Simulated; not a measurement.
Starting structure for La on the 1x1 (111) surface of fcc Ni, ferromagnetic, one in a 2x2 cell, started at the site 'hollow Ni-Ni-Ni over Ni at depth 2.0 Å'.

```xyz
17
Lattice="4.9771 0.0000 0.0000 -2.4886 4.3103 0.0000 0.0000 0.0000 25.5000" Properties=species:S:1:pos:R:3 pbc="T T T"
Ni     0.0000     1.4368     9.7295
Ni    -1.2443     3.5919     9.7295
Ni     2.4886     1.4368     9.7295
Ni     1.2443     3.5919     9.7295
Ni     1.2443     0.7184    11.7361
Ni     0.0000     2.8736    11.7361
Ni     3.7329     0.7184    11.7361
Ni     2.4886     2.8736    11.7361
Ni     0.0000     0.0000    13.7639
Ni    -1.2443     2.1552    13.7639
Ni     2.4886     0.0000    13.7639
Ni     1.2443     2.1552    13.7639
Ni     0.0000     1.4368    15.7705
Ni    -1.2443     3.5919    15.7705
Ni     2.4886     1.4368    15.7705
Ni     1.2443     3.5919    15.7705
La     1.2443     2.1552    18.8505
```

Calculation: PBE (plane waves to 420 eV, PAW).

Model: 17-atom slab, 6.0 Å thick at the start under the adsorbate (thin: gaps and levels are the slab's own), 7x7x1 mesh, Fermi-Dirac 0.1 eV, dipole correction, 8 atoms held, the rest relaxed; held to the start's symmetry, so lower structures may exist; spin-polarised, no spin-orbit, no U, no dispersion correction. Held atoms (counted from 1): 1, 2, 3, 4, 5, 6, 7, 8.

Problem. Which atoms move most when this structure relaxes, how far, and what energy is gained?

Solution. the energy falls by 1.95 eV. The run ends with a moment of 8.4 μB a cell. At the end La sits in a threefold hollow, with 3 Ni at 2.53 Å and the next Ni at 3.47 Å. In PBE it is, or lies within 0.03 eV of, the lowest of the starts that converged. Moves over a fifth of the largest (Å, atoms counted from 1):

```csv
atom,Δx,Δy,Δz
La17,0.00,0.00,-1.00
```

Path of the relaxation:

```
step  E − E_final (eV)  largest force component (eV/Å)
----  ----------------  ------------------------------
1                1.946                           2.138
2                1.466                           2.306
3                0.939                           2.329
4                0.458                           1.979
6                0.037                           0.384
7                0.004                           0.250
8                0.000                           0.006
9                0.000                           0.006
```
